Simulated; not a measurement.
# Effect of biaxial strain −2.25 %, plane normal [001], relaxed out of plane on Cs2AgBiBr6

Start from Cs₂AgBiBr₆ (space group Fm-3m, No. 225; a = 11.479 Å). Axes: x, y, z lie along the cube axes.

Modification: biaxial strain −2.25 %, plane normal [001], relaxed out of plane (Cartesian); in-plane vectors clamped, the third vector and the atoms free.

Method: PBE (PAW, without spin-orbit coupling). Γ-centred 5×5×5 mesh, Fermi–Dirac width 0.05 eV.

```tsv
quantity	base	changed	shift
space group	Fm-3m (No. 225)	I4/mmm (No. 139)	–
shortest interatomic distance	2.854 Å	2.753 Å	-0.101 Å
energy relative to the base (free energy F)	0 meV/atom	+4.5 meV/atom	+4.5 meV/atom
pressure (mean of the normal stresses, compression positive)	-0.01 GPa	0.61 GPa	+0.62 GPa
band gap	1.33 eV	1.17 eV	-0.153 eV
gap character	–	indirect, X → N	–
smallest direct gap	2.30 eV	2.25 eV	-0.05 eV
out-of-plane strain	–	+2.34 %	–
ratio −ε⊥/ε∥	–	1.04	–
```

Final structure (turned so that z lies along the plane normal):

```
Cs2AgBiBr6
1.0
    7.93432     0.00000     0.00000
    0.00000     7.93432     0.00000
    3.96716    -3.96716     5.87362
Bi Ag Cs Br
1 1 2 6
Direct
  0.00000   0.00000   0.00000
  0.50000   0.50000   0.00000
  0.75000   0.75000   0.50000
  0.25000   0.25000   0.50000
  0.25461   0.74539   0.00000
  0.25461   0.25461   0.00000
  0.74539   0.25461   0.00000
  0.74539   0.74539   0.00000
  0.75399   0.24601   0.49202
  0.24601   0.75399   0.50798
```

With Bi present, leaving out spin-orbit coupling can change the band edges. Whether these cells are dynamically stable was not tested. k-point labels follow each cell's own Brillouin zone.
